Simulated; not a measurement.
Ta2O5 (C2/m, No. 12, 7 atoms in the cell; start mp-1179062): properties by level of theory

| level (code) | cohesive energy (eV/atom) | band gap (eV) |
|---|---|---|
| LDA | 8.42 | ___ |
| PBEsol | 7.73 | 3.22 |
| r²SCAN | 7.24 | 3.69 |
| r²SCAN+rVV10 | 7.49 | 2.58 |

Complete the blanks.


- LDA, band gap (eV): 3.06

Computed values are for a static lattice. Spin–orbit coupling is included only where a level's name says +SOC; with heavier elements it mostly lowers gaps and can invert bands.  Each level is taken at its own relaxed cell. Cutoffs differ between the levels. The program's density-functional and Hartree–Fock values are scalar-relativistic unless marked +SOC, with PAW data made under PBE.

Caveats: the relaxation could not lower the start's symmetry, so the cell can be a saddle point above a distorted one (LDA, PBEsol, r²SCAN, r²SCAN+rVV10). The program's density-functional and Hartree–Fock values are scalar-relativistic unless marked +SOC, with PAW data made under PBE.

Unless a cell is named, each level is at its own relaxed cell (LDA 16.53, PBEsol 17.91, r²SCAN 17.52, r²SCAN+rVV10 13.30 Å³/atom). At r²SCAN+rVV10 the cell collapsed into a much denser structure, so that row's gap and cohesive energy belong to a different structure from the other rows' and don't show the effect of the functional alone.

Free atoms are spin-polarised, in the lowest state found; at levels without +SOC their spin–orbit coupling is left out.

The computed numbers hold no vibrational or temperature effects.

A start named mp-… is a Materials Project structure, which need not be a measured phase.
